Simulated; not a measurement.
Take ZnS (space group R3m, No. 160) as the base.

```xyz
6
Lattice="1.8919 1.0923 9.2999 -1.8919 1.0923 9.2999 0.0000 -2.1846 9.2999" Properties=species:S:1:pos:R:3 pbc="T T T"
Zn     0.0000     0.0000     0.0004
Zn     0.0000     0.0000    21.6977
Zn     0.0000     0.0000    15.4963
S      0.0000     0.0000    25.5767
S      0.0000     0.0000    13.1735
S      0.0000     0.0000    19.3793
```

Cartesian axes are those of the cell as printed.

Levels (PAW): PBEsol (420 eV, no SOC); r2SCAN (500 eV, no spin-orbit coupling).

Its gap is 2.13 eV with PBEsol and 2.84 eV with r2SCAN.

Modification: uniaxial strain ε_zz = +2.92 %, all other strain components held at zero, atoms relaxed at fixed cell.

With PBEsol the gap becomes 1.92 eV.

**Question.** If the r2SCAN correction stayed the same, what would the r2SCAN gap be, and what does the r2SCAN run give?

**Answer.** A rigid correction of +0.71 eV gives 2.63 eV. The r2SCAN run gives 2.61 eV, so the two effects roughly add.

Single points use the geometry relaxed with PBEsol. No phonon test of stability was made. This is not the structure that ZnS has at room temperature and ambient pressure.
